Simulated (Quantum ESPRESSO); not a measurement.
A self-consistent single point of a (100) slab of Au (cut from a parent of space group no. 225; 4 atoms in the cell) with Quantum ESPRESSO.

Level of theory: PBE, SSSP 1.1.2 efficiency (PBE) pseudopotentials (plane waves; Quantum ESPRESSO 7.5).

The change in words: lattice scaled in the plane by 0.98. Reference geometry:
```xyz
4
Lattice="2.9690 0.0000 0.0000 0.0000 2.9690 0.0000 0.0000 0.0000 22.2569" Properties=species:S:1:pos:R:3 pbc="T T T"
Au     0.0000     0.0000    10.0856
Au     1.4845     1.4845     8.0000
Au     0.0000     0.0000    14.2569
Au     1.4845     1.4845    12.1713
```

Reference input (self-consistent single point, DFT, PBE, plane waves, SSSP 1.1.2 efficiency (PBE) pseudopotentials): ecutwfc = 60 Ry; occupations = smearing; smearing = gaussian; degauss = 0.0099958 Ry; potentials = {Au: Au_ONCV_PBE-1.0.oncvpsp.upf}; K_POINTS = automatic 10 10 1 0 0 0; conv_thr = 1e-10 Ry; mixing_beta = 0.4. This run's input differs from it in these lines:

```diff
@@ -10,4 +10,4 @@
    ibrav = 6
-   celldm(1) = 5.6106233202
-   celldm(3) = 7.496394425894
+   celldm(1) = 5.4984113829
+   celldm(3) = 7.649381331123
    nat = 4
@@ -27,5 +27,5 @@
 Au    0.0000000000    0.0000000000   10.0856029505
-Au    1.4845070000    1.4845070000    7.9999978791
+Au    1.4548170000    1.4548170000    7.9999978791
 Au    0.0000000000    0.0000000000   14.2569021209
-Au    1.4845070000    1.4845070000   12.1712970495
+Au    1.4548170000    1.4548170000   12.1712970495
 K_POINTS {automatic}
```

Output (repeated stretches shortened):

```
     Self-consistent Calculation

     iteration #  1     ecut=    60.00 Ry     beta= 0.40

     Threshold (ethr) on eigenvalues was too large:
     Diagonalizing with lowered threshold

     negative rho (up, down):  5.248E-07 0.000E+00

     total energy              =   -1098.60450349 Ry
     estimated scf accuracy    <       0.06691828 Ry

     iteration #  2     ecut=    60.00 Ry     beta= 0.40

     negative rho (up, down):  2.733E-07 0.000E+00

     total energy              =   -1098.60632214 Ry
     estimated scf accuracy    <       0.07672816 Ry

     iteration #  3     ecut=    60.00 Ry     beta= 0.40

     negative rho (up, down):  1.601E-07 0.000E+00

     total energy              =   -1098.61764771 Ry
     estimated scf accuracy    <       0.05678003 Ry

   [... 7 blocks of this kind left out ...]

     iteration # 11     ecut=    60.00 Ry     beta= 0.40

     total energy              =   -1098.62299986 Ry
     estimated scf accuracy    <          3.3E-10 Ry

     iteration # 12     ecut=    60.00 Ry     beta= 0.40
     End of self-consistent calculation

     the Fermi energy is     4.1956 ev

!    total energy              =   -1098.62299986 Ry
     estimated scf accuracy    <          1.3E-11 Ry
     smearing contrib. (-TS)   =      -0.00124294 Ry
     internal energy E=F+TS    =   -1098.62175692 Ry

     convergence has been achieved in  12 iterations

     Forces acting on atoms (cartesian axes, Ry/au):

     atom    1 type  1   force =     0.00000000    0.00000000   -0.00340393
     atom    2 type  1   force =     0.00000000    0.00000000    0.00101389
     atom    3 type  1   force =     0.00000000    0.00000000   -0.00101389
     atom    4 type  1   force =     0.00000000    0.00000000    0.00340393

     Total force =     0.005023     Total SCF correction =     0.000049

          total   stress  (Ry/bohr**3)                   (kbar)     P=      -11.20
  -0.00011376   0.00000000   0.00000000          -16.73        0.00        0.00
   0.00000000  -0.00011376   0.00000000            0.00      -16.73        0.00
   0.00000000   0.00000000  -0.00000086            0.00        0.00       -0.13

   JOB DONE.
```

The run converged in 12 iterations. Against the reference run the free energy drops by 29.5 meV/atom and the largest force goes from 0.320 to 0.088 eV/Å.

The starting cell comes from a database of computed structures (which also holds hypothetical and non-ambient phases and stackings), without a prior relaxation at this level. The slab is cut from that crystal, and its faces are unrelaxed. Its lattice was rescaled in the plane by a random factor within 2.5 % of one. For this run, on top of that: lattice scaled in the plane by 0.98.

Cost on one core of a shared machine: roughly 4 min.
